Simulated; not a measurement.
C: response to strain

Start from C in the diamond structure (space group Fd-3m, No. 227; a = 3.5317 Å). Axes: x, y, z lie along the cube axes.

Strains are applied to the cell and any free atomic positions relax. In the strained cells the band edges are read at steps of one eighth of Γ–X, so the place of the conduction-band minimum is only that precise, and a jump between neighbouring steps stands for a gradual shift.

All numbers come from LDA (plane waves to 420 eV, PAW, without spin-orbit coupling).

```tsv
case	gap character	band gap	smallest direct gap	shortest interatomic distance
base	–	4.17 eV	5.62 eV	1.529 Å
tensor shear ε_xy = +1.14 %	indirect, Γ → Γ–X (75 % along)	4.06 eV	5.26 eV	1.519 Å
tensor shear ε_xy = +2.00 %	indirect, Γ → Γ–X (88 % along)	[?]	[?]	[?]
tensor shear ε_xy = +0.57 %	indirect, Γ → Γ–X (75 % along)	4.13 eV	5.44 eV	1.524 Å
tensor shear ε_xy = +0.86 %	indirect, Γ → Γ–X (75 % along)	4.10 eV	5.35 eV	1.522 Å
tensor shear ε_xy = +0.29 %	indirect, Γ → Γ–X (75 % along)	4.16 eV	5.53 eV	1.527 Å
tensor shear ε_xy = +1.43 %	indirect, Γ → Γ–X (75 % along)	4.01 eV	5.16 eV	1.517 Å
tensor shear ε_xy = +1.71 %	indirect, Γ → Γ–X (75 % along)	3.95 eV	5.07 eV	1.514 Å
```

### Question
Complete the table.

### Answer

- tensor shear ε_xy = +2.00 %, band gap: 3.86 eV
- tensor shear ε_xy = +2.00 %, smallest direct gap: 4.98 eV
- tensor shear ε_xy = +2.00 %, shortest interatomic distance: 1.511 Å

No phonon test of stability was made. k-point labels follow each cell's own Brillouin zone.

The program is a quantum-chemistry and plane-wave code.
